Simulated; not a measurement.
Base system: ZnGeP₂ in the chalcopyrite structure (space group I-42d, No. 122; a = 5.424 Å, c = 10.709 Å). Axes: x, y, z lie along a, b, c of the conventional cell.

It is then changed as follows: biaxial strain +3.58 %, plane normal [001], relaxed out of plane (Cartesian); in-plane vectors clamped, the third vector and the atoms free.

Levels (PAW): PBEsol (420 eV, spin-orbit coupling left out); PBEsol+SOC (420 eV, with spin-orbit coupling).

The geometry is relaxed with PBEsol.

PBEsol valence-band top at Γ: 0.00, -0.40, -0.40 eV
PBEsol hole mass: 0.078 mₑ out of plane, 0.33 mₑ in plane (at Γ)
PBEsol gap character: indirect, Γ → Γ–M (40 % along)
PBEsol electron mass: 1.3 mₑ along k, 0.23 mₑ across (off the special points)

Question: How does going to PBEsol+SOC change the valence-band top at Γ, hole mass, gap character and electron mass?

Answer: The valence-band top at Γ (three highest Kramers pairs, from the VBM) changes from 0.00, -0.40, -0.40 eV to 0.00, -0.37, -0.43 eV; the hole mass becomes 0.079 mₑ out of plane, 0.33 mₑ in plane (at Γ) (PBEsol: 0.078 mₑ out of plane, 0.33 mₑ in plane (at Γ)); the gap character stays indirect, Γ → Γ–M (40 % along); the electron mass is still 1.3 mₑ along k, 0.23 mₑ across (off the special points).

Single points use the geometry relaxed with PBEsol. The spin-orbit shifts are approximate. Masses are band curvatures over ±0.01 Å⁻¹ around the edge. Along k means along the line from Γ to the band edge. No phonon test of stability was made.
